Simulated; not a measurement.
Cells marked so need not be the phases stable at ambient conditions, and some may be hypothetical.

 Where the default PAW files enter, the runs use the earlier of the program's two default sets.

No gap correction and no spin-orbit coupling; mid-gap values are interpolated between computed energies.

A. CdCl$_{2}$ (R-3m, not sure to be the ambient phase, 3 atoms a cell, 25.2 Å³ an atom), along the normal of (110)
B. CaTiO₃ (I4/mcm, not sure to be the ambient phase, 10 atoms a cell, 11.2 Å³ an atom, -3 GPa at this level), along the normal of (110)
C. MgCO$_{3}$ (R-3c, not sure to be the ambient phase, 10 atoms a cell, 9.3 Å³ an atom), along the normal of (101)
D. Ba2H6Ru (Fm-3m, not sure to be the ambient phase, 9 atoms a cell, 14.6 Å³ an atom, -2 GPa at this level), along the normal of (110)

Q: Order them by mid-gap decay constant of the slowest evanescent state (highest first) at the level PBEsol.

A: C (0.48 1/Å), D (0.37 1/Å), A (0.30 1/Å), B (0.25 1/Å)
